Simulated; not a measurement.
## Pressure series in hypothetical rock salt ZnS

Base system: ZnS in the rock salt structure (space group Fm-3m, No. 225; a = 5.018 Å; a hypothetical phase, not in the database extracts checked).

Cell and atoms are relaxed at each pressure.

Computed with an electronic-structure code, PBEsol, PAW, cutoff 420 eV, no SOC.

```tsv
pressure (GPa)	volume per atom (Å³/atom)
-2	16.132
-1	15.958
0	15.796
0.3	15.748
1.5	15.565
3	15.352
5	?
7.5	14.794
10	14.526
```

### Question
Fit the third-order Birch–Murnaghan form P(V) = (3B₀/2)[(V₀/V)^(7/3) − (V₀/V)^(5/3)]·[1 + (3/4)(B₀′ − 4)((V₀/V)^(2/3) − 1)] (squares taken in P) to the rows shown and predict the withheld row.

### Answer
Least squares on the printed values gives V₀ = 15.795 Å³/atom, B₀ = 99.1 GPa, B₀′ = 4.4; this predicts 15.091 Å³/atom, and the run gives 15.090 Å³/atom, in agreement.

Load acts through the strain it causes; cell and atoms are relaxed under it. Whether these cells are dynamically stable was not tested. No other phases were tried under pressure. The base started in Pnma and relaxed to Fm-3m at this level. The final runs are not spin-polarised.
